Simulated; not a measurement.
Amorphous cells of 8 compositions: the gap between the highest filled and lowest empty level at the zone centre, by PBE and by a single point of r2SCAN on the same geometry (PBE, scalar-relativistic without spin-orbit coupling (plane waves to 420 eV, PAW); r2SCAN at 500 eV). The networks come from melt-quench runs on the CHGNet potential at compositions and starting densities chosen by hand, with anions pushed apart in the CHGNet dynamics, and DFT then relaxed them. The cells are small and were quenched far faster than real films, so single cells scatter. Defect or tail levels can set these gaps. In B and C the Li or H brings two electrons that the oxygen doesn't take up. They fill a level high above the valence band, and the gap listed is from that level to the next empty one, not the gap of the oxide. The rows are the first to finish with both values and no moments.

```json
[
 {"cell": "A (In24O39W, 6.42 g/cm3)", "PBE gap x (eV)": "0.39", "r2SCAN gap y (eV)": "0.85"},
 {"cell": "B (Nb16O40Li2, 4.28 g/cm3)", "PBE gap x (eV)": "0.47", "r2SCAN gap y (eV)": "0.53"},
 {"cell": "C (Nb16O40H2, 4.02 g/cm3)", "PBE gap x (eV)": "0.53", "r2SCAN gap y (eV)": "0.56"},
 {"cell": "D (In24O39Y2, 6.39 g/cm3)", "PBE gap x (eV)": "0.66", "r2SCAN gap y (eV)": "1.10"},
 {"cell": "E (Nb16O41H2, 4.22 g/cm3)", "PBE gap x (eV)": "2.98", "r2SCAN gap y (eV)": "3.36"},
 {"cell": "F (Nb16O42Ti, 4.22 g/cm3)", "PBE gap x (eV)": "2.99", "r2SCAN gap y (eV)": "3.36"},
 {"cell": "G (Si23O48AlH, 2.21 g/cm3)", "PBE gap x (eV)": "4.83", "r2SCAN gap y (eV)": "withheld"},
 {"cell": "H (Si24O45F6, 2.21 g/cm3)", "PBE gap x (eV)": "5.17", "r2SCAN gap y (eV)": "5.88"}
]
```

Task: Fit a straight line through the 7 full rows and predict the withheld value for G (Si23O48AlH, 2.21 g/cm3).

Result: Means: x = 1.884, y = 2.234. Slope = Σ(Δx Δy) / Σ(Δx²) = 22.59 / 20.79 = 1.09; the r.m.s. residual is 0.161. Prediction: 2.234 + 1.09 × (4.83 − 1.884) = 5.44. The run gave 5.52, 0.08 above the line.
